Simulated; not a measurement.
Structure of amorphous Si14O34H2 on silicon (001) (periodic cell): Atoms 1 to 40 are the crystal's; the lateral cell is the crystal's, and c was relaxed.

```xyz
90
Lattice="7.7358 0.0000 0.0000 0.0000 7.7358 0.0000 0.0000 0.0000 26.9749" Properties=species:S:1:pos:R:3 pbc="T T T"
Si     7.5267     2.8270     1.3159
Si     7.6540     5.9106     0.1334
Si     3.0593     1.3224    26.5305
Si     3.8693     6.1586     0.3226
Si     2.2366     2.0153     1.6560
Si     1.8646     5.9376     1.5306
Si     5.0998     1.9287     1.9608
Si     5.8028     5.8936     1.6369
Si     1.8758     0.0791     2.9949
Si     2.0322     4.0259     2.9449
Si     5.6798     7.7207     3.1514
Si     5.8747     3.9572     3.0227
Si     7.6916     0.1158     4.3939
Si     0.0817     3.9961     4.3661
Si     3.7469     7.7226     4.4613
Si     3.8942     4.0235     4.3924
Si     7.7342     2.0629     5.7387
Si     0.0106     5.9083     5.7765
Si     3.8055     2.0227     5.6742
Si     3.7962     5.8556     5.8627
Si     1.9309     2.0016     7.1137
Si     1.8836     5.8844     7.2202
Si     5.7406     2.0707     7.0214
Si     5.7827     5.8843     7.1302
Si     1.9096     0.1079     8.5504
Si     1.9076     3.9068     8.5001
Si     5.7363     0.1546     8.3771
Si     5.7473     3.9278     8.4865
Si     7.6034     0.1600     9.7717
Si     7.7048     3.8647     9.8146
Si     3.9083     0.1176     9.8691
Si     3.8217     3.9466     9.8954
Si     7.6454     1.9889    11.2869
Si     7.6478     5.8958    10.9724
Si     3.8318     2.0182    11.3034
Si     3.9366     5.9093    11.2378
Si     1.8591     1.6170    12.5697
Si     1.8363     6.2339    12.2288
Si     5.7427     2.2959    12.6868
Si     5.9205     5.4928    12.5434
Si     1.8497     3.6509    22.8712
Si     7.2188     3.6047    24.8931
Si     0.3913     0.6006    25.0269
Si     5.6233     7.6180    14.8241
Si     7.0849     7.0324    17.6612
Si     4.4105     6.5173    18.6879
Si     1.0540     0.6846    22.0848
Si     3.3622     5.9430    15.9598
Si     7.6453     1.1112    19.2146
Si     2.2369     6.0143    20.7920
Si     2.4070     3.0197    18.4069
Si     0.7433     5.2873    16.8660
Si     4.1669     3.8764    25.0478
Si     1.7732     4.0194    14.5144
O      3.2137     4.4966    15.1766
O      1.3628     4.2399    17.9744
O      1.8471     2.4733    14.0006
O      4.0802     7.1271    15.1025
O      0.4838     4.0320    23.6849
O      3.1621     3.8812    23.7846
O      3.8392     5.1616    25.9821
O      3.9967     2.4963    25.8893
O      1.8207     7.7343    12.9620
O      3.8984     0.3153    18.4470
O      5.6943     3.9806    24.4837
O      1.7828     2.1178    22.3503
O      5.8383     3.9163    13.0951
O      7.5646     7.1233    25.9690
O      0.5346     4.2563    15.5667
O      7.7030     0.7948    20.8623
O      4.1312     5.6194    17.3541
O      0.9869     6.1943    19.7444
O      1.5144     5.0050    13.2631
O      6.3306     1.8348     0.7367
O      6.0312     6.4314    18.8391
O      3.6452     5.8911    19.9855
O      2.2372     7.3296    21.7588
O      3.9956     7.7224    26.7416
O      0.2897     0.1830    23.4496
O      6.2562     6.4708    13.8402
O      1.9453     0.9041    25.4042
O      5.6821     1.3382    14.0616
O      1.8491     6.4204    16.3363
O      7.6472     4.4358    26.2612
O      6.3805     7.6761    16.2817
O      1.3334     1.8578    18.8897
O      1.9804     4.6287    21.5908
O      7.3192     2.0110    25.2030
H      0.1572     5.7458    19.9747
H      4.5072     1.0540    18.6130
```

Method: PBE, scalar-relativistic without spin-orbit coupling (plane waves to 420 eV, PAW).

The film was packed at random, melted and quenched on the CHGNet potential while the crystal's atoms were held, annealed with the faces free, and all was then relaxed with DFT. O atoms were pushed apart under 1.9 Å during the dynamics, to hinder bonds among them. The hot cell started wider than the set density and was brought back towards it in steps. It is the lowest in DFT energy of 4 quenches. It is a model cell: composition and starting density were chosen by hand. No dispersion term was used.

Neighbours within Si-Si 2.60 Å, Si-O 1.90 Å, Si-H 1.70 Å, O-O 1.58 Å, O-H 1.16 Å, H-H 0.90 Å count as bonded. Two cations that share two anions don't count as bonded, nor two that share one unless they lie closer than Si-Si 2.38 Å.

### Question
Which bonds join crystal and film, and how many per nm² of interface (two interfaces a cell)?

### Answer
Si-O: 17 (14.2 per nm²).

### Question
Give the coordination and bond lengths of the film's atoms.

### Answer

```json
{
 "Mean coordination of Si by anions": "3.50 (3 with 2, 1 with 3, 10 with 4); 4 close contacts or bonds to cations besides",
 "Mean coordination of O": "2.00 (34 with 2)",
 "Mean coordination of H": "1.00 (2 with 1)",
 "Mean Si-O bond": "1.639 Å (spread 0.017 Å)",
 "Mean Si-Si bond": "2.412 Å (spread 0.041 Å)",
 "Mean O-H bond": "0.971 Å (spread 0.000 Å, 2 counted)",
 "Bond angle at Si": "mean 109.4°, spread 5.7°",
 "Bond angle at O": "mean 140.9°, spread 14.5°"
}
```

### Question
How many Si atoms have 0, 1, 2, 3 and 4 or more oxygen neighbours?

### Answer
0: 31, 1: 2, 2: 9, 3: 2, 4: 10.
